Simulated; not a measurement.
Step by step: reaction energy

We look at the reaction energy. Reaction: Si (diamond) + Al (fcc) + Ca (fcc) + 3/2 N2 (gas) → CaAlSiN3 (Pca2₁). A negative value means that the right-hand side lies lower.

CaAlSiN3 (Pca2₁), 24 atoms in the cell, the relaxed perfect crystal repeated, atoms not moved again; this is a structure built by hand that this text hasn't matched to a measured one. Conventional cell: a = 5.660 Å, b = 10.038 Å, c = 5.082 Å, α = β = γ = 90.00°.

Setting: static, neutral cells (PAW) whose structures rest at the PBE level. The program runs with its default PAW set. Other levels take these structures. The lattices are those relaxed with PBE, so at other levels the solids can be strained, which adds to the spread. A dispersion term (D3(BJ), or D4 for r2SCAN) was computed beside these levels and is taken off wherever the name lacks it.

Total energies of the cells in eV, at zero smearing width. They compare only within one column; the weights balance every element.

| cell | atoms | weight | PBE | PBE+D3(BJ) |
|---|---|---|---|---|
| CaAlSiN3 (Pca2₁) | 24 | +1 | -16597.34295 | -16603.96918 |
| Si (diamond) | 2 | −2 | -1271.61962 | -1272.23499 |
| Al (fcc) | 1 | −4 | -537.50370 | -537.84002 |
| Ca (fcc) | 1 | −4 | -1816.86108 | -1817.09090 |
| N2 (gas) | 2 | −6 | -768.02626 | -768.03814 |

PBE: (-16597.34295) − 2 × (-1271.61962) − 4 × (-537.50370) − 4 × (-1816.86108) − 6 × (-768.02626) = -28.487 eV; dividing by 4 gives -7.12 eV.

PBE+D3(BJ): (-16603.96918) − 2 × (-1272.23499) − 4 × (-537.84002) − 4 × (-1817.09090) − 6 × (-768.03814) = -31.547 eV; dividing by 4 gives -7.89 eV.

What follows from the PBE value: Per mole of the reaction as written, -7.122 eV × 96.485 = -687.2 kJ.
